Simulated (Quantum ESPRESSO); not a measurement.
# Several settings converged on SrHI (P4mm, 6 atoms in the cell)

```
SrHI
1.0
    4.30244     0.00000     0.00000
    0.00000     4.30244     0.00000
    0.00000     0.00000     9.12510
Sr H I
2 2 2
Direct
  0.00000   0.50000   0.15016
  0.50000   0.00000   0.85532
  0.50000   0.50000   0.00000
  0.00000   0.00000   0.00000
  0.00000   0.50000   0.68477
  0.50000   0.00000   0.31523
```

Base method: PBEsol, PseudoDojo standard norm-conserving (PBESOL) pseudopotentials (plane waves; Quantum ESPRESSO 7.5).

Base settings: ecutwfc = 75 Ry; occupations = fixed; potentials = {Sr: Sr.upf, H: H.upf, I: I.upf}; K_POINTS = automatic 3 3 2 0 0 0; nbnd = 22; conv_thr = 1e-10 Ry; mixing_beta = 0.7.

The count of work is k-points × plane waves × bands × iterations; it is no time. Core times come from one kind of shared machine, to one figure; runs under 30 s give none.

**Shifted k-point meshes**

Shifted meshes do not hold Γ, so a gap read on them misses any band edge there.

Only quantities that move along the ladder and can be compared are tabulated.

```tsv
K_POINTS	free energy less the last step's (meV/atom)	pressure (GPa)	largest difference of a force vector from the last step's (eV/Å)	gap on the mesh (eV)	count of work / last	core time / last (rough)
automatic 2 2 1 1 1 1	-65.78	-2.43	0.105	4.555	0.0069	–
automatic 4 4 2 1 1 1	-1.37	-1.68	0.004	4.053	0.019	–
automatic 5 5 3 1 1 1	-0.23	-1.66	0.001	3.499	0.076	0.08
automatic 7 7 3 1 1 1	-0.01	-1.66	0.000	3.463	0.14	0.1
automatic 8 8 4 1 1 1	0.00	-1.66	0.000	3.580	0.14	0.2
automatic 10 10 5 1 1 1	0.00	-1.66	0.000	3.438	0.31	0.3
automatic 15 15 7 1 1 1	0.00	-1.66	0.000	3.336	1.0	1
```

Coarsest K_POINTS that holds the free energy within 1 meV/atom of the last step, with all finer ones: automatic 5 5 3 1 1 1, at 0.076 of the last step's count of work and about 0.08 of the last step's time; the step before is off by 1.4 meV/atom.

Coarsest K_POINTS that holds the pressure within 0.5 GPa of the last step, with all finer ones: automatic 4 4 2 1 1 1, at 0.019 of the last step's count of work; the step before is off by 0.77 GPa.

The gap on the mesh jumps up and down from mesh to mesh; it is no smooth measure of convergence.

**The SCF threshold**

The mesh stays at the base's, so the ladder's end is converged at best in this setting alone.

Only quantities that move along the ladder and can be compared are tabulated; the gap is left out on so coarse a mesh.

```tsv
conv_thr	largest difference of a force vector from the last step's (eV/Å)	count of work / last
0.0073 Ry	0.090	0.31
0.00073 Ry	0.090	0.31
7.3e-05 Ry	0.028	0.38
7.3e-07 Ry	0.009	0.46
7.3e-09 Ry	0.000	0.69
1e-10 Ry	0.000	0.85
7.3e-12 Ry	0.000	0.92
7.3e-14 Ry	0.000	1.0
```

Coarsest conv_thr that holds the forces within 0.01 eV/Å of the last step, with all finer ones: 7.3e-07 Ry; the step before is off by 0.028 eV/Å.

On the base run: the starting cell comes from a database of computed structures (which also holds hypothetical and non-ambient phases and stackings), without a prior relaxation at this level. Its lattice was rescaled by up to half a per cent. One atom was moved a little off its site on purpose. Spin-orbit coupling is off. Another mesh or the band path of this cell gives a smaller gap, so this value is not converged in the mesh.
